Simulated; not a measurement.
Base system: Si (space group P6_3/mmc, No. 194; a = 3.851 Å, c = 6.365 Å; a cell from a computed database, its experimental status unchecked). Axes: x lies along a and z along c of the hexagonal cell.

(Cell as relaxed with PBE.)

Levels (PAW, earlier PAW set): PBE (420 eV, without spin-orbit coupling); r2SCAN (500 eV, no spin-orbit coupling).

Each level relaxes its own structure.

```
base                      PBE    r2SCAN
-------------------  --------  --------
volume per atom      20.44 Å³  20.16 Å³
lattice parameter a   3.851 Å   3.832 Å
band gap              0.45 eV   0.61 eV
```

Modification: strain tensor (xx, yy, zz, yz, xz, xy) = (+1.90, +1.56, +0.47, +0.31, −2.63, −0.49) %, atoms relaxed at fixed cell.

| quantity | PBE | r2SCAN |
|---|---|---|
| shift of the gap caused by the change | -0.14 eV | ? |
| valence-band top at Γ (three highest levels, from the VBM) | 0.00, -0.12, -0.48 eV | ? |
| pressure (mean of the normal stresses, compression positive) | -3.16 GPa | ? |
| smallest direct gap | 0.64 eV | ? |

Question: Predict the r2SCAN column.

Answer: 
- shift of the gap caused by the change, r2SCAN: -0.15 eV
- valence-band top at Γ (three highest levels, from the VBM), r2SCAN: 0.00, -0.12, -0.52 eV
- pressure (mean of the normal stresses, compression positive), r2SCAN: -3.45 GPa
- smallest direct gap, r2SCAN: 0.99 eV

PBE's pressure lies 0.29 GPa above r2SCAN's; PBE's smallest direct gap lies 0.35 eV below r2SCAN's. Neither level is exact; r2SCAN is the comparison here, not a measurement.

Semilocal Kohn–Sham gaps tend to fall short of experiment. Stability against distortions was not tested. This is not the structure that Si has at room temperature and ambient pressure.
